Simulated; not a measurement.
Levels about the gap of amorphous Si$_{24}$O$_{51}$Y$_{2}$ (77 atoms in a cell of 1128 Å³, 2.45 g/cm³; zone centre alone, so wide bands show as single levels with stretches between that a denser mesh fills), at the geometry that PBE relaxed, where it gives 0.0 GPa on a denser mesh. The participation number counts the atoms over which a state spreads; weights are charges in smoothed Voronoi cells. The levels come from a single point, so bond lengths are those of that geometry. Method of the levels: PBE, scalar-relativistic without spin-orbit coupling. Sampling: the zone centre alone; Fermi-Dirac width 0.02 eV; no spin polarisation. At PBE the levels at the filled edge of the gap are localised (band-tail or defect states).

A CHGNet melt-quench gave the starting glass, which DFT then relaxed. O atoms were pushed apart under 1.9 Å during the dynamics, to hinder bonds among them. The hot cell started wider than the set density and was brought back towards it in steps. It is the lowest in DFT energy of 2 quenches. It is a model cell: composition and starting density were chosen by hand, and all elements were melted together. No dispersion term was used. Its density started from a set value of 2.38 and ended at 2.45 g/cm³. Cooling (nominally 400 K/ps over its main leg) ran many orders faster than in experiment, which tends to leave more defects and strain. Values belong to this one cell and scatter from quench to quench. Volume and shape were free in the relaxation.

```json
[
 {"E - E(highest filled), eV": "-0.63", "filling": "filled", "participation number": "11.8", "largest on": "O, 2 neighbours", "weight O": "0.94", "weight Y": "0.03", "weight Si": "0.03"},
 {"E - E(highest filled), eV": "-0.44", "filling": "filled", "participation number": "3.8", "largest on": "O, 2 neighbours", "weight O": "0.95", "weight Y": "0.00", "weight Si": "0.04"},
 {"E - E(highest filled), eV": "-0.41", "filling": "filled", "participation number": "8.4", "largest on": "O, 2 neighbours", "weight O": "0.95", "weight Y": "0.02", "weight Si": "0.03"},
 {"E - E(highest filled), eV": "-0.33", "filling": "filled", "participation number": "4.8", "largest on": "O, 2 neighbours", "weight O": "0.95", "weight Y": "0.00", "weight Si": "0.04"},
 {"E - E(highest filled), eV": "-0.29", "filling": "filled", "participation number": "5.3", "largest on": "O, 2 neighbours", "weight O": "0.95", "weight Y": "0.02", "weight Si": "0.04"},
 {"E - E(highest filled), eV": "-0.23", "filling": "filled", "participation number": "6.2", "largest on": "O, 2 neighbours", "weight O": "0.95", "weight Y": "0.01", "weight Si": "0.04"},
 {"E - E(highest filled), eV": "0.00", "filling": "filled", "participation number": "3.8", "largest on": "O, 2 neighbours", "weight O": "0.96", "weight Y": "0.01", "weight Si": "0.04"},
 {"E - E(highest filled), eV": "4.20", "filling": "empty", "participation number": "9.1", "largest on": "Y, 5 neighbours", "weight O": "0.55", "weight Y": "0.35", "weight Si": "0.11"},
 {"E - E(highest filled), eV": "4.95", "filling": "empty", "participation number": "5.7", "largest on": "Y, 5 neighbours", "weight O": "0.43", "weight Y": "0.46", "weight Si": "0.12"},
 {"E - E(highest filled), eV": "5.17", "filling": "empty", "participation number": "3.6", "largest on": "Y, 5 neighbours", "weight O": "0.39", "weight Y": "0.54", "weight Si": "0.07"},
 {"E - E(highest filled), eV": "5.49", "filling": "empty", "participation number": "7.5", "largest on": "Y, 5 neighbours", "weight O": "0.42", "weight Y": "0.49", "weight Si": "0.09"},
 {"E - E(highest filled), eV": "5.78", "filling": "empty", "participation number": "5.7", "largest on": "Y, 5 neighbours", "weight O": "0.38", "weight Y": "0.54", "weight Si": "0.08"},
 {"E - E(highest filled), eV": "5.82", "filling": "empty", "participation number": "4.5", "largest on": "Y, 5 neighbours", "weight O": "0.36", "weight Y": "0.58", "weight Si": "0.06"},
 {"E - E(highest filled), eV": "6.12", "filling": "empty", "participation number": "5.6", "largest on": "Y, 4 neighbours", "weight O": "0.42", "weight Y": "0.51", "weight Si": "0.07"}
]
```

Most localised among these is the empty level at +5.17 eV, on a Y atom, which has 5 neighbours (O 2.04 Å, O 2.25 Å, O 2.28 Å, O 2.40 Å, O 2.41 Å).
